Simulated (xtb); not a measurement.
xtb 6.7.1, GFN2-xTB: Ba(NMe2)2(OH2)2 (C[N](C)[Ba](<-[OH2])(<-[OH2])[N](C)C), 25 atoms. The geometry is a generated start, not checked to be a minimum at this level.

- method = GFN2-xTB
- --acc = 1 (default)
- --etemp (K) = 300 (default)
- detailed input (--input) = none: ANC optimiser, Lindh (1995) Hessian, microcycle=20, maxdispl=1.0, hlow=0.01 (default)
- basis functions = 58
- valence electrons = 56

```xyz
25

Ba    -1.3574    -0.0127    -1.1046
N      1.1562    -0.6395    -1.7442
C      2.0533     0.4827    -1.7602
C      1.4053    -1.4689    -2.8916
H      3.0947     0.1337    -1.7088
H      1.9722     1.1011    -2.6773
H      1.8645     1.1153    -0.8916
H      1.2693    -0.9421    -3.8564
H      2.4444    -1.8299    -2.8750
H      0.7428    -2.3364    -2.8683
N     -0.8597    -0.2426     1.5270
C     -1.1910     0.8268     2.4251
C      0.4979    -0.6686     1.7415
H     -1.0701     0.5107     3.4734
H     -0.5414     1.7178     2.2929
H     -2.2339     1.1158     2.2783
H      1.2240     0.1578     1.6288
H      0.6261    -1.0660     2.7592
H      0.7535    -1.4445     1.0214
O     -1.8595     3.1879    -0.1770
H     -1.4904     4.0654    -0.3069
H     -2.0705     3.1109     0.7590
O     -2.4465    -2.2377     0.7308
H     -1.9096    -1.5558     1.2243
H     -2.0741    -3.0812     1.0004
```

The structure is relaxed from this start with --opt LEVEL for the levels crude, sloppy, loose, lax, normal, tight, vtight, extreme, once each. Up to the end of the extreme run atoms move by at most 1.9 Å along an axis.

Task: Choose the cheapest level whose final energy lies within 1 meV of that of extreme.

Result: normal: 81 cycles against 92, ending 0.087 meV above.

| level | cycles | energy above the extreme run (meV) | gradient norm (eV/Å) |
|---|---|---|---|
| crude | 1 | 1000 | 0.13 |
| sloppy | 1 | 1000 | 0.13 |
| loose | 1 | 1000 | 0.13 |
| lax | 62 | 5.1 | 0.11 |
| normal | 81 | 0.087 | 0.021 |
| tight | 84 | 0.035 | 0.0085 |
| vtight | 89 | under 0.01 | 0.0033 |
| extreme | 92 | — | 0.0016 |
